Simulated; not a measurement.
ZnO (P6_3mc), PBE with spin-orbit coupling, rigid bands: Condition of this run: biaxial stress in the c plane of -8.8 GPa (compression positive) (the target of the relaxation). band gap 0.81 eV, N_c = 1.52e18 cm⁻³ and N_v = 7.49e19 cm⁻³ at 300 K, conductivity masses along z (a = (3.38, 0.00, 0.00) Å; b = (-1.69, 2.93, 0.00) Å; c = (0.00, 0.00, 4.94) Å) of 0.177 mₑ (electrons) and 3.59 mₑ (holes). Take k_BT = 0.02585 eV.

Problem. What thermal injection velocity √(2k_BT/πm) limits a ballistic channel along the direction named?

Solution. 1.28e7 cm/s for electrons and 2.84e6 cm/s for holes, a ratio of √(m_h/m_e) = 4.50, for dilute carriers.

Problem. Find the intrinsic carrier density and the intrinsic Fermi level.

Solution. n_i = √(N_c N_v) exp(−E_g/2k_BT) = 1.07e19 × exp(−15.67) = 1.7e12 cm⁻³. The level lies (k_BT/2) ln(N_v/N_c) = 50 meV from mid-gap (positive towards the conduction band). Each 0.1 eV added to the gap lowers n_i by a factor of 6.9.

Problem. What built-in voltage has an abrupt junction with N_A = 1e16 and N_D = 1e17 cm⁻³, all dopants ionised?

Solution. V_bi = E_g/e − (k_BT/e) ln(N_c N_v/(N_A N_D)) = 0.81 − 0.02585 × 11.64 = 0.51 V. It follows the computed gap one for one.

Rigid, parabolic bands with the computed gap. PBE puts the gap of ZnO far too low, so the real intrinsic density is many orders of magnitude smaller and the real built-in voltage much larger; masses take one relaxation time for all states. Geometry: cell and atoms relaxed with PBEsol.
